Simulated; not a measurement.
Adsorption energy and surface dipole of H on the (100) surface of germanium (p(2x2) alternately buckled dimers; a constructed slab, bottom: dihydride, held), one in a cell of 66 Å², started at the site 'hollow Ge-Ge-Ge-Ge over Ge at depth 3.2 Å', worked from the runs' numbers; total energies count from the potentials' own zero.

Level of theory: PBE (plane waves to 420 eV, PAW).

Set-up: 41 atoms, 11.3 Å thick at the start with caps and adatoms under the adsorbate (thin: gaps and levels are the slab's own); mesh 3x3x1; 0.01 eV smearing; dipole correction on; 24 atoms held, the rest relaxed; no symmetry held; spin-polarised, no spin-orbit, no U, no dispersion correction. The slab shows no gap over 0.04 eV on its mesh. The starting moment vanished. At the end it is bonded to Ge. In PBE it is, or lies within 0.03 eV of, the lowest of the starts that converged.

```
quantity                                                             value
----------------------------------------------------------  --------------
slab with the adsorbate                                     -137576.401 eV
clean slab, same cell and mesh                              -137560.350 eV
reference, ½ H2(g)                                              -15.872 eV
area of the cell                                                  66.36 Å²
change of the step from the bottom to the top vacuum level        0.032 eV
```

Question: What is the adsorption energy against this reference?

Answer: E(slab + adsorbate) − E(slab) − E(reference) = -0.18 eV, so in this state the adsorbate is more stable than in the reference, at a coverage of 1.51 a nm².
